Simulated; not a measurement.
A working input for a (111) slab of Si2Mo (cut from a parent of space group no. 139; 18 atoms in the cell) (DFT, PBE, plane waves, PAW files):

Input:
```yaml
# MoSi2
crystal:
  lattice:
    - [4.435440, 0.000000, 0.000000]
    - [2.217720, 7.965440, 0.000000]
    - [0.000000, 0.000000, 16.156700]
  atoms:
    - { symbol: Si, position: [0.863816, 0.172368, 0.421144] }
    - { symbol: Si, position: [0.746250, 0.407500, 0.309469] }
    - { symbol: Si, position: [0.594437, 0.711126, 0.353804] }
    - { symbol: Si, position: [0.015629, 0.868742, 0.376816] }
    - { symbol: Si, position: [0.402574, 0.094852, 0.555838] }
    - { symbol: Si, position: [0.285008, 0.329984, 0.444162] }
    - { symbol: Si, position: [0.133195, 0.633610, 0.488491] }
    - { symbol: Si, position: [0.554387, 0.791225, 0.511503] }
    - { symbol: Si, position: [0.941332, 0.017335, 0.690531] }
    - { symbol: Si, position: [0.823766, 0.252467, 0.578850] }
    - { symbol: Si, position: [0.671953, 0.556093, 0.623184] }
    - { symbol: Si, position: [0.093145, 0.713709, 0.646196] }
    - { symbol: Mo, position: [0.439722, 0.020555, 0.398980] }
    - { symbol: Mo, position: [0.170343, 0.559313, 0.331633] }
    - { symbol: Mo, position: [0.978481, 0.943039, 0.533673] }
    - { symbol: Mo, position: [0.709102, 0.481797, 0.466327] }
    - { symbol: Mo, position: [0.517239, 0.865522, 0.668360] }
    - { symbol: Mo, position: [0.247860, 0.404280, 0.601020] }
kpoints:
  mp_grid: { grid: [4, 4, 1] }
hamiltonian:
  xc: pbe
  pseudopotentials: { paw: { folder: ./paw }, kind: paw }
scf:
  occupations: { method: gaussian, width: 0.1 eV }
output:
  forces: true
  eigenvalues: true
  stress: true
```

The run converged in 11 iterations: free energy E − TS (on the zero of these files) -37363.3686 eV; Fermi level (on the code's own zero) 4.15 eV; pressure averaged over the cell with its vacuum 1.53 GPa; largest force (vector length) 1.144 eV/Å. Each of these slips is then made, one at a time:

(1)
fractional positions typed under position_ang

(2)
```diff
-# MoSi2
+# Si12Mo7
+    - { symbol: Mo, position: [0.163312, 0.560397, 0.329159] }
```

**Question.** Predict the outcome of each change.

**Answer.** 
(1) Fractional and Cartesian coordinates mixed up. The program stopped before any SCF iteration.
```
SCF: the overlap matrix is not positive definite, so this SCF or pass stopped before solving anything: energies and bands computed with it would not be physical. With PAW pseudopotential files every eigenvalue of that matrix must be above 0; at 10 of 10 k-points the lowest is not, and the worst, at k-point 9 (counted from zero), is -1.7e0 (as compu [...]
```

(2) One atom entered twice. The run ended without a result after 38 iterations.
```
refused after 38 iterations: one_centre_occupation = 2.67e0 (threshold 2.00e0); read on the Mo atom at site 13 (counted from 0), in its partial waves of l = 3. The loop had accepted its state. The figure is how many electrons the atom's PAW partial-wave expansion lays in one spin orbital inside its sphere. Of a state that the partial waves describe [...]
```

The starting cell comes from a database of computed structures (which also holds hypothetical and non-ambient phases and stackings), without a prior relaxation at this level. The slab is cut from that crystal, and its faces are unrelaxed. Its lattice was rescaled in the plane by a random factor within 2.5 % of one. Spin polarisation is off. In the base run, forces exceed 1 eV/Å. Without a gap this mesh is coarse (it stands for a supercell whose shortest in-plane vector is 18 Å).

Left out of this page: 3 runs of the series outside the window shown, repeating another row's setting, or not comparable; 2 runs of the series stopped by limits of time or memory.
